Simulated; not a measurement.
## A computed series for ZnCu2SnS4: element substitutions

Take ZnCu$_{2}$SnS$_{4}$ (space group I-4, No. 82; a = 5.414 Å, c = 10.823 Å) as the base.

Each row replaces one element on all its sites; cell and atoms are relaxed.

Calculations: plane-wave PAW DFT at the r2SCAN level (unnamed code 500 eV), no spin-orbit coupling, earlier PAW set.

| case | lattice parameter a | c/a ratio |
|---|---|---|
| base | 541.4 pm | 1.999 |
| S → Cl | 652.7 pm | 1.495 |
| Zn → Re | 545.7 pm | 2.025 |
| Sn → Pd | 526.9 pm | 2.014 |

Whether these cells are dynamically stable was not tested. As relaxed here, ZnCu2SnCl4, Cu2ReSnS4 and ZnCu2PdS4 are hypothetical phases, not in the database extracts checked. No Hubbard U is applied. All final runs are without spin polarisation. An odd electron count without spin: Cu2ReSnS4. ZnCu2SnCl4 changed shape or symmetry markedly on relaxing and may have left the parent's structure type. Cu2ReSnS4 and ZnCu2PdS4 have a high density of states at the Fermi level and may be magnetic at this level.
